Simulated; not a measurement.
An H-capped Sn nanowire along [112], 24 atoms a period besides the caps, relaxed period 8.171 Å, atoms relaxed at each strain.

```csv
strain,energy (meV a period),axial force (nN)
-0.015,+18.3,-0.50
+0.015,+23.9,+0.63
```

Method: PBE (plane waves to 420 eV, PAW). Mesh 1×1×4. No spin polarisation. It repeats along c; a and b span vacuum. An idealised model, cut from the diamond lattice of grey tin (α-Sn). One short period limits the shapes it can take; lower forms weren't sought. Values not marked SOC lack spin–orbit coupling. Buckling under compression is shut out by the short period. Energies are free energies at a Fermi–Dirac width of 0.02 eV, from the unstrained cell.

Largest distance between nuclei across the axis 12.9 Å.

Question: Work out the axial stiffness dF/dε in two ways, and what it means for a modulus.

Answer: From the forces: (+0.63 − (-0.50))/0.030 = 37.7 nN. From the energies: (E₊ + E₋)/(ε² c) = 0.0422 eV/(0.015² × 8.171 Å) = 22.95 eV/Å = 36.8 nN. The two agree to within 3 %. A modulus needs an area, which is a convention at this size: a disc as wide as the nuclei (12.9 Å) gives 29 GPa, one 2.5 Å wider 20 GPa.
